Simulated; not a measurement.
Amorphous cells of 8 compositions: the gap between the highest filled and lowest empty level at the zone centre, by PBE and by a single point of r2SCAN on the same geometry (PBE, scalar-relativistic without spin-orbit coupling (plane waves to 420 eV, PAW); r2SCAN at 500 eV). The networks come from melt-quench runs on the CHGNet potential at compositions and starting densities chosen by hand, with anions pushed apart in the CHGNet dynamics, and DFT then relaxed them. The cells are small and were quenched far faster than real films, so single cells scatter. Defect or tail levels can set these gaps. In E the two H atoms add two electrons to an otherwise charge-balanced oxide. These most likely fill the lowest conduction level, so that E's value is a spacing between conduction levels in a small cell, not a band gap. The rows are the first to finish with both values and no moments.

```json
[
 {"cell": "A (In28O42, 6.20 g/cm3)", "PBE gap x (eV)": "0.42", "r2SCAN gap y (eV)": "0.83"},
 {"cell": "B (In8Ga8Zn8O32, 5.59 g/cm3)", "PBE gap x (eV)": "0.48", "r2SCAN gap y (eV)": "0.81"},
 {"cell": "C (In12Ga6Zn6O33, 5.63 g/cm3)", "PBE gap x (eV)": "0.82", "r2SCAN gap y (eV)": "1.25"},
 {"cell": "D (In6Ga12Zn6O33, 5.53 g/cm3)", "PBE gap x (eV)": "1.12", "r2SCAN gap y (eV)": "1.60"},
 {"cell": "E (In9Ga9Zn9O36H2, 5.45 g/cm3)", "PBE gap x (eV)": "2.48", "r2SCAN gap y (eV)": "2.53"},
 {"cell": "F (Hf18O36, 8.68 g/cm3)", "PBE gap x (eV)": "3.73", "r2SCAN gap y (eV)": "withheld"},
 {"cell": "G (Al32O48, 3.07 g/cm3)", "PBE gap x (eV)": "3.74", "r2SCAN gap y (eV)": "4.36"},
 {"cell": "H (Hf10Al10O35, 6.62 g/cm3)", "PBE gap x (eV)": "3.82", "r2SCAN gap y (eV)": "4.38"}
]
```

Fit a straight line through the 7 full rows and predict the withheld value for F (Hf18O36, 8.68 g/cm3).

Means: x = 1.840, y = 2.251. Slope = Σ(Δx Δy) / Σ(Δx²) = 13.87 / 13.36 = 1.04; the r.m.s. residual is 0.164. Prediction: 2.251 + 1.04 × (3.73 − 1.840) = 4.21. The run gave 4.20, 0.01 below the line. So close a match is partly chance: E, whose value is no band gap, lies furthest from the line and pulls it down.
